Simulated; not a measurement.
Start of a relaxation of MoSe2 on BP-ML (MoSe2 trigonal-prismatic (1H); BP-ML is planar boron phosphide; with B/P of the lower layer towards Se of the upper; BP-ML a predicted or substrate-bound sheet, here free; layers strained to one cell):

```xyz
5
Lattice="3.2058 0.0000 0.0000 -1.6029 2.7763 0.0000 0.0000 0.0000 24.6900" Properties=species:S:1:pos:R:3 pbc="T T T"
B      0.0000     1.8509     9.0000
P      1.6029     0.9254     9.0000
Se     0.0000     0.0000    12.3500
Mo     1.6029     0.9254    14.0200
Se     0.0000     0.0000    15.6900
```

Calculation: PBE (plane waves to 420 eV, PAW). Spin–orbit coupling is left out; the runs are not spin-polarised. Its k-point mesh 12×12×1, Fermi–Dirac width 0.01 eV. A dipole correction is on.

Without a dispersion term the force test is met over a range of spacings. Held fixed: the whole cell; free forces relaxed under 0.012 eV/Å.

### Question
What does it relax into, and how much energy is released?

### Answer
The energy falls by 0.060 eV, and the end has space group P3m1, which the start had and the run cannot lower; the largest move of an atom within the cell is 0.505 Å (B1).

```xyz
5
Lattice="3.2058 0.0000 0.0000 -1.6029 2.7763 0.0000 0.0000 0.0000 24.6900" Properties=species:S:1:pos:R:3 pbc="T T T"
B      0.0000     1.8509     8.4953
P      1.6029     0.9254     8.4981
Se     0.0000     0.0000    12.6443
Mo     1.6029     0.9254    14.3556
Se     0.0000     0.0000    16.0667
```
